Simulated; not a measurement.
```
CELL_PARAMETERS angstrom
      3.84708     0.00000     0.00000
     -1.92354     3.33167     0.00000
      0.00000     0.00000    33.60000
ATOMIC_POSITIONS crystal
  Si 0.33333 0.66667 0.31958
  Si 0.66667 0.33333 0.34140
  Si 0.33333 0.66667 0.40402
  Si 0.00000 0.00000 0.43197
  Si 0.33333 0.66667 0.48563
  Si 0.66667 0.33333 0.51437
  Si 0.33333 0.66667 0.56608
  Si 0.00000 0.00000 0.59234
  Si 0.33333 0.66667 0.66304
  Si 0.66667 0.33333 0.68157
```

Computed with PBE+D3(BJ) (plane waves to 420 eV, PAW). Spin–orbit coupling is left out. Its k-point mesh 12×12×1, Fermi–Dirac width 0.05 eV. A dipole correction is on. The atoms were relaxed with the cell fixed and the threefold symmetry kept, so sideways shifts of the sheets weren't tried.

Task: Name the layers and their stacking, and give its main results.

Result: 5 layers of silicene, started at antiparallel, shifted by (2/3,1/3) (each sheet's upper atoms face hollows of the next sheet, while the lower atoms of all sheets stand in line above one another; silicene a predicted or substrate-bound sheet, here free).
* **step of the vacuum level across the stack (top less bottom)**: +0.23 eV
* **bonding between the layers**: chemical, by the spacing and the binding; the sheets are no longer the free ones
* **work functions of the lower and upper faces**: 4.39 and 4.62 eV
